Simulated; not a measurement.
# Refining one setting for NaHgF3 (Pnma, 20 atoms in the cell)

```
NaHgF3
1.0
    5.85301     0.00000     0.00000
    0.00000     8.25859     0.00000
    0.00000     0.00000     5.83347
Na Hg F
4 4 12
Direct
  0.48770   0.25000   0.99160
  0.98770   0.25000   0.50840
  0.51230   0.75000   0.00840
  0.01230   0.75000   0.49160
  0.00000   0.00000   0.00000
  0.50000   0.50000   0.50000
  0.00000   0.50000   0.00000
  0.50000   0.00000   0.50000
  0.03130   0.25000   0.05860
  0.53130   0.25000   0.44140
  0.96870   0.75000   0.94140
  0.46870   0.75000   0.55860
  0.28800   0.53700   0.21300
  0.78800   0.96300   0.28700
  0.71200   0.03700   0.78700
  0.21200   0.46300   0.71300
  0.71200   0.46300   0.78700
  0.21200   0.03700   0.71300
  0.28800   0.96300   0.21300
  0.78800   0.53700   0.28700
```

Level of theory: PBE (plane waves, PAW).

The starting cell was generated: these elements placed on a structure prototype, without a prior relaxation; it need not be a known phase or ordering of this composition. In the base run, with a pressure of about 24 GPa the cell is away from its equilibrium volume at this level. In the base run, forces exceed 1 eV/Å. The program's pressure includes its estimate of the finite-basis (Pulay) stress. A gap is left out here, as mesh or smearing make it unsure.

Held fixed: hamiltonian.xc = pbe; hamiltonian.pseudopotentials = {kind: paw} (the program's default PAW files); scf.occupations.method = fermi_dirac; scf.occupations.width = 0.1 eV.

ΔF is the free energy per atom less that of the last row (11 8 11).

```csv
kpoints.mp_grid.grid,ΔF (meV/atom),pressure (GPa),largest force (eV/Å),k-points,iterations
1 1 1,65.9,24.18,1.420,1,9
2 1 2,-8.5,23.71,1.273,4,7
2 2 2,-0.34,23.88,1.277,8,6
3 2 3,-0.69,23.98,1.285,8,6
3 3 3,-0.44,24.02,1.289,8,8
4 3 4,-0.19,24.05,1.293,18,7
5 4 5,-0.04,24.07,1.294,27,8
6 4 6,-0.01,24.07,1.294,48,8
6 5 6,0.01,24.07,1.294,48,7
8 6 8,0.00,24.07,1.294,100,7
9 7 9,0.00,24.07,1.294,100,7
11 8 11,0.00,24.07,1.294,180,7
```

Energy within 5 meV/atom of the last row: from kpoints.mp_grid.grid = 2 2 2 on; the one before it is off by 8.5 meV/atom.

Left out of this page: 1 run of the series stopped by limits of time or memory.

Keys are those of the program.
